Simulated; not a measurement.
**Y on the 1x1 (100) surface of rock-salt TaC (cut with top plane C + Ta), one in a 2x2 cell, started at the site 'top C'**

Host crystal: rock-salt TaC, a metal or without a clear band gap (PBE).

Level of theory: PBE (plane waves to 420 eV, PAW).

Model: 33-atom slab, 6.8 Å thick at the start under the adsorbate (thin: gaps and levels are the slab's own), 5x5x1 mesh, Fermi-Dirac 0.1 eV, dipole correction, 16 atoms held, the rest relaxed; held to the start's symmetry, so lower structures may exist; no spin, no spin-orbit, no U, no dispersion correction. At the end it is bonded to C + 4 Ta. In PBE it is, or lies within 0.03 eV of, the lowest of the starts that converged.

```json
{
 "adsorption energy against an atom of hcp Y": "0.96 eV",
 "work_function_of_the_top_face": "2.44 eV",
 "change_of_the_work_function": "-1.06 eV",
 "change_of_the_step_from_the_bottom_to_the_top_vacuum_level_against_the_clean_slab": "-1.17 eV",
 "energy_released_by_relaxation": "0.89 eV",
 "height of the binding atom over the mean of the host atoms within 0.3 Å of the top one": "2.316 Å",
 "nearest_host_atoms_of_the_binding_atom": "C at 2.26 Å, Ta at 3.29 Å, Ta at 3.29 Å",
 "largest_move_of_a_host_atom": "0.11 Å",
 "cost": "roughly 4 core-minutes"
}
```

A negative adsorption energy means that the adsorbate is more stable on the surface than in its reference.
